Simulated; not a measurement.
# The (11-20) surface of bulk 2H MoSe2 in its 1x1 cell (cut with top plane 2 Mo + 4 Se, bottom plane 2 Mo + 4 Se), outermost plane spacing 1.64 Å in the ideal cut

Computed with PBE with D3(BJ) dispersion (plane waves to 420 eV, PAW).

Slab: 48 atoms, Mo16Se32, 11.5 Å thick at the start; k 5x2x1, smearing 0.025 eV, dipole-corrected; all atoms relaxed; symmetry of the start imposed; no spin (no spin-polarised run to compare, though such a face may carry moments), no spin-orbit, no U. The slab shows no gap on its mesh.

```yaml
surface energy (mean of both faces): 1.98 J/m²
surface_energy_before_relaxation: 2.15 J/m²
work_function_of_the_top_face: 4.60 eV
ionisation potential (bulk valence edge below the top vacuum level): 4.68 eV
energy_released_by_relaxation: 1.54 eV
cost: about 100 core-minutes (a rough figure)
```
